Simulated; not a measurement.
Cell and atoms of molten In₂₄O₃₆H₂: The frame is taken from the liquid, at a set temperature of 2400 K (mean kinetic temperature of the stretch 2509 K), run with the CHGNet potential and a short-range wall. O atoms were pushed apart under 1.9 Å during the dynamics, to hinder bonds among them. The volume is set by the preparation, not predicted. It is a model cell: composition and starting density were chosen by hand, and all elements were melted together. Formal charges leave 2 electrons over. The stretch lasted under a few ps.

```
CELL_PARAMETERS angstrom
      9.51399     0.00000     0.00000
      0.00000     9.51399     0.00000
      0.00000     0.00000     9.51399
ATOMIC_POSITIONS crystal
  In 0.36044 0.90031 0.86717
  In 0.48056 0.49415 0.85128
  In 0.64421 0.77536 0.03307
  In 0.68716 0.14552 0.46669
  In 0.21242 0.26563 0.96501
  In 0.90320 0.51557 0.52436
  In 0.31957 0.46794 0.20194
  In 0.87339 0.64117 0.13172
  In 0.88219 0.04970 0.10514
  In 0.45802 0.06948 0.22854
  In 0.85463 0.85373 0.41205
  In 0.30025 0.03097 0.53526
  In 0.17295 0.68785 0.43571
  In 0.52017 0.77502 0.31918
  In 0.53009 0.20970 0.78915
  In 0.19233 0.31540 0.67879
  In 0.88910 0.43371 0.89684
  In 0.08354 0.71298 0.83378
  In 0.49260 0.42966 0.52970
  In 0.64548 0.80355 0.67221
  In 0.02533 0.24980 0.30942
  In 0.18440 0.85643 0.18460
  In 0.99600 0.02428 0.72831
  In 0.66675 0.39726 0.18292
  O  0.50245 0.22471 0.53722
  O  0.04701 0.00466 0.21747
  O  0.31409 0.66217 0.28943
  O  0.69734 0.47138 0.97273
  O  0.37911 0.39237 0.71564
  O  0.69725 0.33595 0.67560
  O  0.75787 0.87205 0.23588
  O  0.87134 0.10824 0.36975
  O  0.39544 0.61958 0.57151
  O  0.12560 0.46472 0.87467
  O  0.31857 0.93262 0.35540
  O  0.39658 0.40017 0.01139
  O  0.33475 0.14337 0.85124
  O  0.86421 0.39274 0.33536
  O  0.42424 0.86488 0.10229
  O  0.10972 0.89760 0.56429
  O  0.97124 0.70421 0.35259
  O  0.47509 0.39788 0.31744
  O  0.99444 0.25442 0.74182
  O  0.91024 0.61214 0.72391
  O  0.28074 0.73880 0.74504
  O  0.57453 0.06231 0.94952
  O  0.13012 0.94175 0.91126
  O  0.81285 0.89444 0.98275
  O  0.12435 0.46844 0.49274
  O  0.18556 0.21010 0.49328
  O  0.81992 0.95229 0.63983
  O  0.72259 0.68400 0.49888
  O  0.23746 0.21540 0.19647
  O  0.59844 0.94505 0.44992
  O  0.58695 0.60741 0.19489
  O  0.98726 0.24533 0.08429
  O  0.66521 0.16749 0.18987
  O  0.10259 0.67706 0.04468
  O  0.58086 0.70227 0.84927
  O  0.49254 0.95768 0.69123
  H  0.65527 0.00780 0.92070
  H  0.34806 0.69222 0.66451
```

Calculation: PBE, scalar-relativistic without spin-orbit coupling (plane waves to 420 eV, PAW). Sampling: the zone centre alone; Fermi-Dirac width 0.1 eV; no spin polarisation.

Question: What static pressure (without the ions' kinetic part) does the frame have on this sampling and cutoff?

Answer: 4.14 GPa

Question: Give the DFT forces beside those of the CHGNet potential, and the mean absolute difference of the components.

Answer: 
| atom | Fx | Fy | Fz | Fx CHGNet | Fy CHGNet | Fz CHGNet |
|---|---|---|---|---|---|---|
| In1 | 0.22 | 1.64 | 0.23 | 0.14 | 1.65 | 0.38 |
| In2 | 3.31 | 5.28 | 1.48 | 3.08 | 4.54 | 1.53 |
| In3 | -1.22 | 0.85 | 1.80 | -0.46 | 0.57 | 2.46 |
| In4 | 1.09 | 0.27 | 0.27 | 1.15 | 0.58 | 0.32 |
| In5 | -2.44 | 0.60 | 3.51 | -2.33 | 0.55 | 3.45 |
| In6 | -0.90 | 0.19 | -0.33 | -0.63 | 0.17 | -0.42 |
| In7 | -0.98 | -1.01 | -0.54 | -1.19 | -1.15 | -0.32 |
| In8 | 2.60 | 1.09 | 1.91 | 2.31 | 0.91 | 1.18 |
| In9 | -2.21 | 0.71 | 0.31 | -2.25 | 0.84 | 0.32 |
| In10 | 0.13 | 1.56 | -0.97 | -0.07 | 1.17 | -0.87 |
| In11 | -0.88 | 4.48 | 4.57 | -1.03 | 4.36 | 4.20 |
| In12 | 0.36 | 0.18 | 1.81 | 0.37 | 0.10 | 1.85 |
| In13 | -0.26 | -0.55 | 4.57 | -0.28 | -0.49 | 4.48 |
| In14 | 0.28 | -0.27 | 2.14 | 0.43 | -0.22 | 1.60 |
| In15 | 1.78 | -1.66 | -1.92 | 2.13 | -1.15 | -1.75 |
| In16 | -2.97 | 1.59 | -1.68 | -2.97 | 1.49 | -1.48 |
| In17 | 2.84 | -1.80 | -2.95 | 2.56 | -1.52 | -2.20 |
| In18 | -0.19 | -0.50 | -0.89 | -0.23 | -0.42 | -0.51 |
| In19 | 0.80 | 2.53 | -0.76 | 1.08 | 2.68 | -0.60 |
| In20 | 1.14 | 0.46 | -2.12 | 0.99 | 0.41 | -2.02 |
| In21 | 2.38 | -1.04 | 0.59 | 2.31 | -0.78 | 0.32 |
| In22 | 0.59 | -0.85 | -2.16 | 0.56 | -1.22 | -2.17 |
| In23 | 0.82 | 0.34 | 0.19 | 0.84 | 0.37 | 0.35 |
| In24 | -0.41 | -1.59 | 1.36 | -0.11 | -1.15 | 1.27 |
| O25 | -1.09 | -3.63 | 0.12 | -1.50 | -3.44 | 0.30 |
| O26 | 1.31 | -0.78 | 1.27 | 1.20 | -0.62 | 1.61 |
| O27 | 0.40 | 0.64 | -1.88 | 0.67 | 1.11 | -1.88 |
| O28 | -0.48 | -0.33 | 0.46 | -0.73 | -0.72 | 0.08 |
| O29 | 0.05 | -1.36 | -0.89 | 0.04 | -1.59 | -0.34 |
| O30 | -0.59 | 0.57 | 0.79 | -1.01 | 0.19 | 0.53 |
| O31 | -2.11 | -1.38 | -3.15 | -1.89 | -1.04 | -3.15 |
| O32 | -0.17 | -0.95 | 1.09 | 0.01 | -1.18 | 1.23 |
| O33 | 1.09 | 0.86 | -1.86 | 1.05 | 0.51 | -1.92 |
| O34 | -0.49 | -0.97 | -0.01 | -0.47 | -0.85 | -0.23 |
| O35 | 1.20 | -0.81 | -2.03 | 1.16 | -0.77 | -1.96 |
| O36 | -0.46 | -0.67 | 1.53 | -0.36 | -0.78 | 0.97 |
| O37 | -0.69 | -1.16 | -1.21 | -0.71 | -0.97 | -1.28 |
| O38 | -1.46 | 1.89 | -0.18 | -1.47 | 1.53 | 0.04 |
| O39 | 0.05 | 0.48 | -0.47 | -0.20 | 0.43 | -0.20 |
| O40 | 0.31 | -0.38 | 0.04 | 0.34 | -0.03 | -0.08 |
| O41 | 2.40 | -3.29 | -1.83 | 2.30 | -3.22 | -1.71 |
| O42 | 1.85 | -1.05 | 0.23 | 1.52 | -1.01 | -0.11 |
| O43 | -0.67 | -1.41 | 0.72 | -0.54 | -1.45 | 0.69 |
| O44 | 0.27 | -0.05 | 1.33 | 0.16 | -0.20 | 1.08 |
| O45 | -0.51 | 0.36 | 1.88 | -0.74 | 0.63 | 2.02 |
| O46 | -0.41 | 0.32 | -0.22 | -0.60 | 0.17 | -0.10 |
| O47 | -0.31 | -0.44 | -1.04 | -0.26 | -0.31 | -1.13 |
| O48 | 0.46 | -0.73 | -2.70 | 0.36 | -0.58 | -2.63 |
| O49 | -0.70 | 1.19 | 0.16 | -0.67 | 1.02 | 0.21 |
| O50 | 0.13 | -1.03 | -0.19 | -0.04 | -1.01 | -0.62 |
| O51 | -1.28 | -0.43 | -0.61 | -0.77 | -0.33 | -0.59 |
| O52 | -0.30 | -0.65 | 0.29 | -0.32 | -0.64 | 0.28 |
| O53 | 1.44 | 1.31 | -0.63 | 1.76 | 1.07 | -0.55 |
| O54 | -0.78 | -0.85 | -1.39 | -1.05 | -0.63 | -0.87 |
| O55 | 0.98 | 1.48 | -1.16 | 0.69 | 1.46 | -1.08 |
| O56 | -0.87 | 1.25 | -1.71 | -0.73 | 1.38 | -1.83 |
| O57 | -1.18 | 0.65 | 0.73 | -1.12 | 0.61 | 0.72 |
| O58 | -0.98 | 0.30 | 2.53 | -0.52 | 0.55 | 2.44 |
| O59 | -1.50 | -1.26 | -0.61 | -1.37 | -1.17 | -0.96 |
| O60 | -1.79 | 0.77 | 0.55 | -1.92 | 0.68 | 0.44 |
| H61 | 0.96 | -0.06 | -0.07 | 1.02 | -0.20 | -0.16 |
| H62 | 0.05 | -0.87 | -0.27 | 0.31 | -0.88 | -0.60 |
(forces in eV/Å)
Mean absolute difference 0.184 eV/Å against an r.m.s. DFT component of 1.46 eV/Å.
